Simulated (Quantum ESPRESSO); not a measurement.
Output of a Quantum ESPRESSO run (abridged):

```
     Message from routine setup:
     using ibrav=0 with symmetry is DISCOURAGED, use correct ibrav instead
     G-vector sticks info
     --------------------
     sticks:   dense  smooth     PW     G-vecs:    dense   smooth      PW
     Sum        1597     793    241                47497    16831    2777

     bravais-lattice index     =            0
     lattice parameter (alat)  =       7.8968  a.u.
     unit-cell volume          =     492.4448 (a.u.)^3
     number of atoms/cell      =            5
     number of atomic types    =            3
     number of electrons       =        59.00
     number of Kohn-Sham states=           36
     kinetic-energy cutoff     =      40.0000  Ry
     charge density cutoff     =     320.0000  Ry
     scf convergence threshold =      1.0E-10
     mixing beta               =       0.4000
     number of iterations used =            8  plain     mixing
     Exchange-correlation= SLA  PW   PSX  PSC
                           (   1   4  10   8   0   0   0)

     crystal axes: (cart. coord. in units of alat)
               a(1) = (   1.000000   0.000000   0.000000 )
               a(2) = (   0.000000   1.000000   0.000000 )
               a(3) = (   0.000000   0.000000   1.000000 )

     reciprocal axes: (cart. coord. in units 2 pi/alat)
               b(1) = (  1.000000  0.000000  0.000000 )
               b(2) = (  0.000000  1.000000  0.000000 )
               b(3) = (  0.000000  0.000000  1.000000 )

     ./y_pbesol_v1.4.uspp.F.UPF
     Pseudo is Ultrasoft + core correction, Zval = 11.0
     Using radial grid of  885 points,  6 beta functions with:
     Q(r) pseudized with  8 coefficients,  rinner =    1.200   1.200   1.200
                                                       1.200   1.200

     ./b_pbesol_v1.4.uspp.F.UPF
     Pseudo is Ultrasoft + core correction, Zval =  3.0
     Using radial grid of  781 points,  4 beta functions with:
     Q(r) pseudized with  8 coefficients,  rinner =    1.100   1.100   1.100

     ./rh_pbesol_v1.4.uspp.F.UPF
     Pseudo is Ultrasoft + core correction, Zval = 15.0
     Using radial grid of  969 points,  7 beta functions with:
     Q(r) pseudized with  8 coefficients,  rinner =    1.200   1.200   1.200
                                                       1.200   1.200

     atomic species   valence    mass     pseudopotential
     Y                11.00    88.90580     Y ( 1.00)
     B                 3.00    10.81000     B ( 1.00)
     Rh               15.00   102.90550     Rh( 1.00)

     48 Sym. Ops., with inversion, found

   Cartesian axes

     site n.     atom                  positions (alat units)
         1        Y      tau(   1) = (   0.0000000   0.0000000   0.0000000  )
         2        B      tau(   2) = (   0.5000000   0.5000000   0.5000000  )
         3        Rh     tau(   3) = (   0.0000000   0.5000000   0.5000000  )
         4        Rh     tau(   4) = (   0.5000000   0.0000000   0.5000000  )
         5        Rh     tau(   5) = (   0.5000000   0.5000000   0.0000000  )

     number of k points=    20  Gaussian smearing, width (Ry)=  0.0100
                       cart. coord. in units 2pi/alat
        k(    1) = (   0.0000000   0.0000000   0.0000000), wk =   0.0058309
        k(    2) = (   0.0000000   0.0000000   0.1428571), wk =   0.0349854
        k(    3) = (   0.0000000   0.0000000   0.2857143), wk =   0.0349854
   [... 17 lines left out ...]

     Dense  grid:    47497 G-vectors     FFT dimensions: (  45,  45,  45)

     Smooth grid:    16831 G-vectors     FFT dimensions: (  32,  32,  32)

     Initial potential from superposition of free atoms

     starting charge      57.4953, renormalised to      59.0000

     negative rho (up, down):  1.543E-01 0.000E+00

     Self-consistent Calculation

     iteration #  1     ecut=    40.00 Ry     beta= 0.40
     Davidson diagonalization with overlap
     ethr =  1.00E-02,  avg # of iterations =  2.0

     negative rho (up, down):  1.611E-01 0.000E+00

     total energy              =    -611.92983236 Ry
     estimated scf accuracy    <       2.71393631 Ry

     iteration #  2     ecut=    40.00 Ry     beta= 0.40
     Davidson diagonalization with overlap
     ethr =  4.60E-03,  avg # of iterations =  2.3

     negative rho (up, down):  1.573E-01 0.000E+00

     total energy              =    -612.60126866 Ry
     estimated scf accuracy    <       1.09022881 Ry

     iteration #  3     ecut=    40.00 Ry     beta= 0.40
     Davidson diagonalization with overlap
     ethr =  1.85E-03,  avg # of iterations =  2.0

     negative rho (up, down):  1.580E-01 0.000E+00

     total energy              =    -612.77413629 Ry
     estimated scf accuracy    <       0.02457420 Ry

   [... 9 blocks of this kind left out ...]

     iteration # 13     ecut=    40.00 Ry     beta= 0.40
     Davidson diagonalization with overlap
     ethr =  9.36E-13,  avg # of iterations =  1.4

     negative rho (up, down):  1.589E-01 0.000E+00

     total energy              =    -612.77973801 Ry
     estimated scf accuracy    <          1.7E-10 Ry

     iteration # 14     ecut=    40.00 Ry     beta= 0.40
     Davidson diagonalization with overlap
     ethr =  2.96E-13,  avg # of iterations =  2.6

     negative rho (up, down):  1.589E-01 0.000E+00

     End of self-consistent calculation

          k = 0.0000 0.0000 0.0000 (  2103 PWs)   bands (ev):

   -29.4896 -29.4896 -29.4896 -29.0052 -29.0052 -29.0052 -28.9968 -28.9968
   -28.9968 -24.6065  -4.6763  -4.6763  -4.6763   6.7887  11.6441  12.5221
    12.5221  12.5221  12.6107  12.6107  15.0792  15.0792  15.0792  15.5998
    15.5998  16.1752  16.1752  16.1752  17.1322  17.1354  17.1354  17.1354
    20.6030  20.6030  22.8859  22.8859

          k = 0.0000 0.0000 0.1429 (  2088 PWs)   bands (ev):

   -29.4876 -29.4876 -29.4855 -29.0104 -29.0059 -29.0059 -28.9981 -28.9981
   -28.9971 -24.6043  -4.6987  -4.6788  -4.6788   6.9486  11.8296  12.5929
    12.6029  12.6029  12.7377  12.7749  14.5086  14.9727  15.0975  15.0975
    15.6085  15.6621  15.6621  16.4899  16.9881  17.1359  17.7210  17.7210
    20.5183  20.8727  22.0916  22.0916

   [... 18 blocks of this kind left out ...]

     the Fermi energy is    16.8502 ev

!    total energy              =    -612.77973801 Ry
     estimated scf accuracy    <          7.9E-12 Ry
     smearing contrib. (-TS)   =      -0.00299181 Ry
     internal energy E=F+TS    =    -612.77674620 Ry

     The total energy is F=E-TS. E is the sum of the following terms:
     one-electron contribution =    -128.18575332 Ry
     hartree contribution      =     106.97613239 Ry
     xc contribution           =    -119.73772571 Ry
     ewald contribution        =    -471.82939957 Ry

     convergence has been achieved in  14 iterations

     negative rho (up, down):  1.589E-01 0.000E+00

     Forces acting on atoms (cartesian axes, Ry/au):

     atom    1 type  1   force =     0.00000000    0.00000000    0.00000000
   [... zero for the other atoms too ...]

     Total force =     0.000000     Total SCF correction =     0.000000

     negative rho (up, down):  1.589E-01 0.000E+00
          total   stress  (Ry/bohr**3)                   (kbar)     P=      -50.57
  -0.00034378   0.00000000   0.00000000          -50.57        0.00        0.00
   0.00000000  -0.00034378   0.00000000            0.00      -50.57        0.00
   0.00000000   0.00000000  -0.00034378            0.00        0.00      -50.57

   JOB DONE.
```

Problem. Write an input that gives this output.

Solution. Other spellings and defaults could give the same log, and not every line can be read from it. The input that was run (DFT, PBEsol, plane waves, GBRV 1.5 ultrasoft (PBESOL) pseudopotentials):

```fortran
&CONTROL
    calculation = 'scf'
    prefix = 'scf'
    outdir = './tmp'
    pseudo_dir = './'
    tprnfor = .true.
    tstress = .true.
/
&SYSTEM
    ibrav = 0
    nat = 5
    ntyp = 3
    ecutwfc = 40
    ecutrho = 320
    occupations = 'smearing'
    smearing = 'gauss'
    degauss = 0.0099958
/
&ELECTRONS
    conv_thr = 1.0d-10
    mixing_beta = 0.4
/
ATOMIC_SPECIES
Y     88.9058  y_pbesol_v1.4.uspp.F.UPF
B     10.8100  b_pbesol_v1.4.uspp.F.UPF
Rh   102.9055  rh_pbesol_v1.4.uspp.F.UPF
ATOMIC_POSITIONS {angstrom}
Y     0.0000000000    0.0000000000    0.0000000000
B     2.0894100000    2.0894100000    2.0894100000
Rh    0.0000000000    2.0894100000    2.0894100000
Rh    2.0894100000    0.0000000000    2.0894100000
Rh    2.0894100000    2.0894100000    0.0000000000
K_POINTS {automatic}
7 7 7  0 0 0
CELL_PARAMETERS {angstrom}
   4.1788200000     0.0000000000     0.0000000000
   0.0000000000     4.1788200000     0.0000000000
   0.0000000000     0.0000000000     4.1788200000
```

The starting cell comes from a database of computed structures (which also holds hypothetical and non-ambient phases and stackings), without a prior relaxation at this level. Spin polarisation is off. With a pressure of about -5 GPa the cell is away from its equilibrium volume at this level.
